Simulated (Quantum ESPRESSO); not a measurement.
Quantum ESPRESSO run on SrHfO₃ (Pm-3m, 5 atoms in the cell): self-consistent single point.

Level of theory: PBEsol, PseudoDojo standard norm-conserving (PBESOL) pseudopotentials (plane waves; Quantum ESPRESSO 7.5).

```xyz
5
Lattice="4.1138 0.0000 0.0000 0.0000 4.1138 0.0000 0.0000 0.0000 4.1138" Properties=species:S:1:pos:R:3 pbc="T T T"
O      2.0569     0.0000     0.0000
O      0.0000     2.0569     0.0000
O      0.0000     0.0000     2.0569
Sr     2.0569     2.0569     2.0569
Hf     0.0000     0.0000     0.0000
```

Reference input (self-consistent single point, DFT, PBEsol, plane waves, PseudoDojo standard norm-conserving (PBESOL) pseudopotentials): ecutwfc = 85 Ry; occupations = smearing; smearing = fermi-dirac; degauss = 0.0036749 Ry; potentials = {O: O.upf, Sr: Sr.upf, Hf: Hf.upf}; K_POINTS = automatic 8 8 8 0 0 0; conv_thr = 1e-11 Ry; mixing_beta = 0.5. This run's input differs from it in these lines:

```diff
@@ -11,3 +11,3 @@
     ntyp = 3
-    ecutwfc = 85
+    ecutwfc = 51
     occupations = 'smearing'
```

Log, with long lists cut:

```
     Self-consistent Calculation

     iteration #  1     ecut=    51.00 Ry     beta= 0.50

     total energy              =    -280.22755389 Ry
     estimated scf accuracy    <       1.30809361 Ry

     iteration #  2     ecut=    51.00 Ry     beta= 0.50

     total energy              =    -280.64447435 Ry
     estimated scf accuracy    <       0.43733660 Ry

     iteration #  3     ecut=    51.00 Ry     beta= 0.50

     total energy              =    -280.71120414 Ry
     estimated scf accuracy    <       0.01529471 Ry

   [... 10 blocks of this kind left out ...]

     iteration # 14     ecut=    51.00 Ry     beta= 0.50

     total energy              =    -280.71724373 Ry
     estimated scf accuracy    <          2.7E-11 Ry

     iteration # 15     ecut=    51.00 Ry     beta= 0.50
     End of self-consistent calculation

     the Fermi energy is    11.4849 ev

!    total energy              =    -280.71724373 Ry
     estimated scf accuracy    <          9.1E-14 Ry
     smearing contrib. (-TS)   =      -0.00000000 Ry
     internal energy E=F+TS    =    -280.71724373 Ry

     convergence has been achieved in  15 iterations

     Forces acting on atoms (cartesian axes, Ry/au):

     atom    1 type  1   force =     0.00000000    0.00000000    0.00000000
   [... zero for the other atoms too ...]

     Total force =     0.000000     Total SCF correction =     0.000000

          total   stress  (Ry/bohr**3)                   (kbar)     P=     -225.08
  -0.00153006   0.00000000   0.00000000         -225.08        0.00        0.00
   0.00000000  -0.00153006   0.00000000            0.00     -225.08        0.00
   0.00000000   0.00000000  -0.00153006            0.00        0.00     -225.08

   JOB DONE.
```

The run converged in 15 iterations. Against the reference run the free energy rises by 334 meV/atom, the pressure goes from -2.59 to -22.51 GPa and the gap on the mesh moves little (3.732 to 3.727 eV). The full log also holds: “c_bands:  1 eigenvalues not converged”.

The starting cell comes from a database of published, mostly measured structures (it also holds non-ambient and calculated ones), without a prior relaxation at this level. Spin-orbit coupling is off. At the lowered cutoff the pressure carries the error of an incomplete plane-wave basis.

Cost on one core of a shared machine: roughly 50 s.
